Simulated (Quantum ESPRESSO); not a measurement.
A self-consistent single point of AlN (P6_3mc, 8 atoms in the cell) with Quantum ESPRESSO.

Method: PBE, GBRV 1.5 ultrasoft (PBE) pseudopotentials (plane waves; Quantum ESPRESSO).

```xyz
8
Lattice="3.2254 0.0000 0.0000 -1.6127 2.7933 0.0000 0.0000 0.0000 10.5591" Properties=species:S:1:pos:R:3 pbc="T T T"
Al     0.0000     0.0000     0.0000
Al     0.0000     0.0000     5.2796
Al     1.6127     0.9311     7.9212
Al     0.0000     1.8622     2.6417
N      0.0000     0.0000     8.5757
N      0.0000     0.0000     3.2961
N      1.6127     0.9311     5.9478
N      0.0000     1.8622     0.6683
```

Reference input (self-consistent single point, DFT, PBE, plane waves, GBRV 1.5 ultrasoft (PBE) pseudopotentials): ecutwfc = 40 Ry; ecutrho = 200 Ry; occupations = smearing; smearing = fd; degauss = 0.0036749 Ry; potentials = {Al: al_pbe_v1.uspp.F.UPF, N: n_pbe_v1.2.uspp.F.UPF}; K_POINTS = automatic 12 12 3 0 0 0; conv_thr = 1e-08 Ry; mixing_beta = 0.7. This run's input differs from it in these lines:

```diff
@@ -12,4 +12,4 @@
   ntyp = 2
-  ecutwfc = 40
-  ecutrho = 200
+  ecutwfc = 28
+  ecutrho = 140
   occupations = 'smearing'
```

Log, with long lists cut:

```
     Self-consistent Calculation

     iteration #  1     ecut=    28.00 Ry     beta= 0.70

     total energy              =    -107.11363621 Ry
     estimated scf accuracy    <       2.25879217 Ry

     iteration #  2     ecut=    28.00 Ry     beta= 0.70

     total energy              =    -107.79908169 Ry
     estimated scf accuracy    <       1.92014343 Ry

     iteration #  3     ecut=    28.00 Ry     beta= 0.70

     total energy              =    -108.09355474 Ry
     estimated scf accuracy    <       0.01759123 Ry

   [... 7 blocks of this kind left out ...]

     iteration # 11     ecut=    28.00 Ry     beta= 0.70

     total energy              =    -108.10291712 Ry
     estimated scf accuracy    <       0.00000001 Ry

     iteration # 12     ecut=    28.00 Ry     beta= 0.70
     End of self-consistent calculation

     the Fermi energy is     7.2314 ev

!    total energy              =    -108.10291712 Ry
     estimated scf accuracy    <          2.3E-10 Ry
     smearing contrib. (-TS)   =      -0.00000000 Ry
     internal energy E=F+TS    =    -108.10291712 Ry

     convergence has been achieved in  12 iterations

     Forces acting on atoms (cartesian axes, Ry/au):

     atom    1 type  1   force =     0.00000000    0.00000000    0.00955467
     atom    2 type  1   force =     0.00000000   -0.00000000    0.00955467
     atom    3 type  1   force =     0.00000000    0.00000000   -0.00248094
     atom    4 type  1   force =     0.00000000    0.00000000   -0.00248094
     atom    5 type  2   force =     0.00000000   -0.00000000    0.00108638
   [... lines left out ...]

     Total force =     0.018178     Total SCF correction =     0.000011

          total   stress  (Ry/bohr**3)                   (kbar)     P=     -241.08
  -0.00159788  -0.00000000   0.00000000         -235.06       -0.00        0.00
  -0.00000000  -0.00159788  -0.00000000           -0.00     -235.06       -0.00
   0.00000000  -0.00000000  -0.00172066            0.00       -0.00     -253.12

   JOB DONE.
```

The run converged in 12 iterations. Against the reference run the free energy goes up by 90.0 meV/atom, the pressure goes from -16.67 to -24.11 GPa, the largest force hardly changes (0.251 to 0.246 eV/Å) and the gap on the mesh goes from 3.105 to 3.077 eV.

The starting cell was generated: these elements placed on a structure prototype, without a prior relaxation; it need not be a known phase or ordering of this composition. Its lattice was rescaled by a random factor within 2.5 % of one. At the lowered cutoff the pressure carries the error of an incomplete plane-wave basis.
